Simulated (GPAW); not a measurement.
What a tighter setting buys: vacuum between outermost atoms (Å), a (101) slab of Lu (cut from a parent of space group no. 194; 4 atoms in the cell)

```
CELL_PARAMETERS angstrom
      3.48287     0.00000     0.00000
     -1.74144     6.17797     0.00000
      0.00000     0.00000    19.10200
ATOMIC_POSITIONS crystal
  Lu 0.57293 0.14586 0.44200
  Lu 0.84279 0.68558 0.41880
  Lu 0.95374 0.90749 0.58120
  Lu 0.22361 0.44722 0.55800
```

Computed with PBE, GPAW PAW datasets PBE (gpaw-data 1.0.1) (plane waves; GPAW).

Base settings: mode = pw; ecut = 850 eV; xc = PBE; kpts = 5 5 1; mesh shift (steps) = 0 0 0; occupations.name = marzari-vanderbilt; occupations.width = 0.2 eV; nbands = -10; convergence.forces = 0.001 eV/Å; symmetry.symmorphic = false.

Misses are taken against the tightest run, 28.0, which need not be fully converged itself. The energy is the free energy per atom.

The count of work is k-points × plane waves × bands × iterations; it is no time, and leaves out set-up, grids and terms that scale otherwise. Core times come from one kind of shared machine and are given to one figure; runs under 30 s give none.

The starting cell comes from a database of computed structures (which also holds hypothetical and non-ambient phases and stackings), without a prior relaxation at this level. The slab is cut from that crystal, and its faces are unrelaxed. Its lattice was rescaled in the plane by a random factor within 2.5 % of one. Without a gap this mesh is coarse (it stands for a supercell whose shortest in-plane vector is 17 Å).

The runs (vacuum between outermost atoms (Å)): 3.0 | 4.0 | 5.0 | 6.0 | 8.0 | 10.0 | 12.0 | 15.0 | 16.0 | 18.0 | 22.0 | 28.0.

Q: Which is the coarsest setting among those run that, with all tighter ones, holds the energy within 5 meV/atom of the reference, and what does it save?

A: 8.0, off by 3.9 meV/atom; it needs 0.37 of the reference's count of work and about 0.3 of the reference's time.

Q: Which is the coarsest setting among those run that, with all tighter ones, holds the energy within 2 meV/atom of the reference, and what does it save?

A: 10.0, off by 0.64 meV/atom; it needs 0.41 of the reference's count of work and about 0.4 of the reference's time.

Q: What does the step from 3.0 to 22.0 buy?

A: It takes the miss in the energy from 430 to 0.01 meV/atom, for 4.8 times the count of work and roughly 5 times the time.

```
vacuum between outermost atoms (Å)  energy less reference (meV/atom)  largest difference in the force on any atom (eV/Å)  count of work / reference  core time / reference (rough)
----------------------------------  --------------------------------  --------------------------------------------------  -------------------------  -----------------------------
3.0                                                          -428.71                                               0.832                       0.17                            0.2
4.0                                                          -234.55                                               0.733                       0.20                            0.2
5.0                                                           -96.55                                               0.459                       0.24                            0.2
6.0                                                           -34.23                                               0.258                       0.29                            0.3
8.0                                                            -3.93                                               0.057                       0.37                            0.3
10.0                                                           -0.64                                               0.011                       0.41                            0.4
12.0                                                           -0.09                                               0.006                       0.43                            0.5
15.0                                                            0.01                                               0.001                       0.60                            0.6
16.0                                                            0.01                                               0.003                       0.57                            0.6
18.0                                                            0.01                                               0.003                       0.60                            0.6
22.0                                                            0.01                                               0.006                       0.81                            0.9
28.0                                                            0.00                                               0.000                        1.0                              1
```
